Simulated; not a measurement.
Results of PBE (plane waves, PAW) for antifluorite Na2Te.

Settings: plane-wave cutoff 500 eV, scalar-relativistic PAW data made under PBE.

Computed at the level's own relaxed cell.

Q: Predict the volume per atom and lattice parameter a.

A: 
volume per atom: 32.84 Å³/atom
lattice parameter a: 7.331 Å

Spin–orbit coupling is not included.

Computed values are for the static lattice.

Cost on a shared machine: around 20 core-seconds (rough).
